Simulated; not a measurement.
The reference is ZnO in the wurtzite structure (space group P6_3mc, No. 186; a = 3.187 Å, c = 5.153 Å). Axes: x lies along a and z along c of the hexagonal cell.

It is then changed as follows: tensile biaxial strain of 3.00 % in the plane normal to [001], as in epitaxy on a mismatched substrate; the out-of-plane cell vector and the atoms relax.

Computed with LDA/PAW, no spin-orbit coupling.

Base, band edges from the VBM (valence, conduction): K -1.87, 7.47; H -1.37, 7.92; M -0.90, 5.88; L -1.50, 5.65; A -0.43, 3.49; Γ 0.00, 0.80 eV.

Give the band edges at the high-symmetry points of the new zone, measured from its valence-band maximum.


```csv
point,valence edge (eV),conduction edge (eV)
Γ,0.00,0.83
M,-0.96,5.75
K,-1.89,7.56
A,-0.41,3.55
L,-1.14,5.74
H,-1.00,8.03
```

The gap is 0.83 eV, direct at Γ.

Gaps are Kohn–Sham eigenvalue differences; semilocal functionals usually give less than the measured gap. Stability against distortions was not tested.
